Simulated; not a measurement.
Electronic density of states of amorphous Sn30O60, density 6.03 g/cm³, on a 2×2×2 Γ-centred mesh with a Gaussian width of 0.1 eV; energies count from the Fermi level, whose place inside the gap is arbitrary. Cell and mesh are small, so fine structure isn't converged. All values below come from PBE, scalar-relativistic without spin-orbit coupling (plane waves to 420 eV, PAW). Sampling: a 2×2×2 Γ-centred mesh; Fermi-Dirac width 0.02 eV; no spin polarisation. At PBE the levels at the filled edge of the gap are localised (band-tail or defect states), and the nearest spread-out levels lie 1.0 eV apart at the zone centre.

The cell was made by melting and quenching with the CHGNet potential and then relaxed with DFT. O atoms were pushed apart under 1.9 Å during the dynamics, to hinder bonds among them. The hot cell started wider than the set density and was brought back towards it in steps. It is the lowest in DFT energy of 4 quenches. It is a model cell: composition and starting density were chosen by hand, and all elements were melted together. No dispersion term was used. A short ab initio anneal came between quench and relaxation. Its density started from a set value of 6.00 and ended at 6.03 g/cm³. Cooling (nominally 84 K/ps over its main leg) ran many orders faster than in experiment, which tends to leave more defects and strain. One small periodic cell is one sample of the glass; other quenches scatter about these values. Volume and shape were free in the relaxation.

```csv
E - EF (eV),states/(eV atom)
-12.00,0.00
-11.90,0.00
-11.80,0.00
-11.70,0.00
-11.60,0.00
-11.50,0.00
-11.40,0.00
-11.30,0.00
-11.20,0.00
-11.10,0.00
-11.00,0.00
-10.90,0.00
-10.80,0.00
-10.70,0.00
-10.60,0.00
-10.50,0.00
-10.40,0.00
-10.30,0.00
-10.20,0.00
-10.10,0.00
-10.00,0.00
-9.90,0.00
-9.80,0.00
-9.70,0.00
-9.60,0.00
-9.50,0.00
-9.40,0.00
-9.30,0.00
-9.20,0.00
-9.10,0.00
-9.00,0.00
-8.90,0.00
-8.80,0.00
-8.70,0.00
-8.60,0.00
-8.50,0.00
-8.40,0.00
-8.30,0.04
-8.20,0.12
-8.10,0.21
-8.00,0.25
-7.90,0.26
-7.80,0.32
-7.70,0.33
-7.60,0.31
-7.50,0.32
-7.40,0.33
-7.30,0.30
-7.20,0.30
-7.10,0.31
-7.00,0.25
-6.90,0.24
-6.80,0.23
-6.70,0.23
-6.60,0.22
-6.50,0.18
-6.40,0.16
-6.30,0.17
-6.20,0.18
-6.10,0.18
-6.00,0.18
-5.90,0.18
-5.80,0.13
-5.70,0.11
-5.60,0.13
-5.50,0.26
-5.40,0.37
-5.30,0.45
-5.20,0.49
-5.10,0.49
-5.00,0.50
-4.90,0.48
-4.80,0.46
-4.70,0.47
-4.60,0.49
-4.50,0.50
-4.40,0.48
-4.30,0.48
-4.20,0.52
-4.10,0.54
-4.00,0.55
-3.90,0.56
-3.80,0.58
-3.70,0.60
-3.60,0.58
-3.50,0.54
-3.40,0.56
-3.30,0.59
-3.20,0.57
-3.10,0.55
-3.00,0.58
-2.90,0.59
-2.80,0.57
-2.70,0.63
-2.60,0.64
-2.50,0.64
-2.40,0.66
-2.30,0.72
-2.20,0.77
-2.10,0.85
-2.00,0.94
-1.90,1.01
-1.80,1.10
-1.70,1.15
-1.60,1.12
-1.50,1.14
-1.40,1.15
-1.30,1.12
-1.20,0.99
-1.10,0.89
-1.00,0.79
-0.90,0.64
-0.80,0.54
-0.70,0.55
-0.60,0.52
-0.50,0.37
-0.40,0.20
-0.30,0.11
-0.20,0.11
-0.10,0.04
0.00,0.00
0.10,0.01
0.20,0.01
0.30,0.00
0.40,0.00
0.50,0.00
0.60,0.00
0.70,0.00
0.80,0.00
0.90,0.01
1.00,0.03
1.10,0.04
1.20,0.04
1.30,0.04
1.40,0.01
1.50,0.03
1.60,0.07
1.70,0.06
1.80,0.04
1.90,0.06
2.00,0.08
2.10,0.07
2.20,0.05
2.30,0.03
2.40,0.04
2.50,0.08
2.60,0.14
2.70,0.17
2.80,0.16
2.90,0.20
3.00,0.18
3.10,0.16
3.20,0.21
3.30,0.22
3.40,0.19
3.50,0.20
3.60,0.23
3.70,0.30
3.80,0.33
3.90,0.30
4.00,0.34
4.10,0.35
4.20,0.29
4.30,0.28
4.40,0.27
4.50,0.31
4.60,0.32
4.70,0.26
4.80,0.16
4.90,0.07
5.00,0.09
5.10,0.10
5.20,0.02
5.30,0.00
5.40,0.00
5.50,0.03
5.60,0.12
5.70,0.21
5.80,0.20
5.90,0.22
6.00,0.24
6.10,0.27
6.20,0.23
6.30,0.21
6.40,0.29
6.50,0.34
6.60,0.34
6.70,0.33
6.80,0.36
6.90,0.34
7.00,0.35
7.10,0.38
7.20,0.37
7.30,0.36
7.40,0.34
7.50,0.37
```

The level gap on this mesh is 0.37 eV; the broadening fills part of it in the curve.
